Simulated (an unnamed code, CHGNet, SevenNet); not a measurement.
# Ti5Si3 (P6₃/mcm, No. 193): properties by level of theory

```csv
level (code),lattice parameter a (Å),c axis length (Å)
CHGNet 0.3.0 (CHGNet),7.470,5.171
CHGNet-r²SCAN (CHGNet),7.483,5.098
SevenNet-0 (SevenNet),7.477,5.122
PBE-D4 (unnamed code),7.418,5.086
```

The unnamed code's density-functional and Hartree–Fock values are scalar-relativistic unless marked +SOC, with PAW data made under PBE.

Computed values are for the static lattice.

The unnamed code is a quantum-chemistry and plane-wave program.
